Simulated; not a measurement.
Consider a (110) superlattice of 7 layers of InSb and 7 of CdSe (both in the zinc blende type), in-plane lattice that of CdSe; the cell holds In7Sb7Cd7Se7 (CdSe held in this type, which need not be the stable form).

Levels used, each named beside its values: PBE (plane waves to 420 eV, PAW); HSE06 (plane waves to 420 eV, PAW); HSE06 with spin-orbit coupling (plane waves to 420 eV, PAW). Geometries and values that name no level are of the first. Values not marked SOC have no spin–orbit coupling. Its k-point mesh 7×5×1, Fermi–Dirac width 0.01 eV. HSE06 ran on meshes of its own (4×3×1); its edges and gaps are taken over the mesh and over extra points off it, mostly where PBE has its edges.

Q: Predict its period and gap.

A: 
* **period**: 32.66 Å
* **in-plane lattice vector**: 4.382 Å
* **strain of bulk InSb held on this lattice, in plane and along the normal**: -6.62 and -6.65 %, then +6.13 %
* **PBE gap of the superlattice over the mesh and listed points off it**: under 0.05 eV
* **HSE06 gap of the superlattice over the mesh and listed points off it**: under 0.05 eV
* **HSE06+SOC gap of the superlattice over the mesh and listed points off it**: 0.08 eV, an upper bound, since the band edges may lie between these points
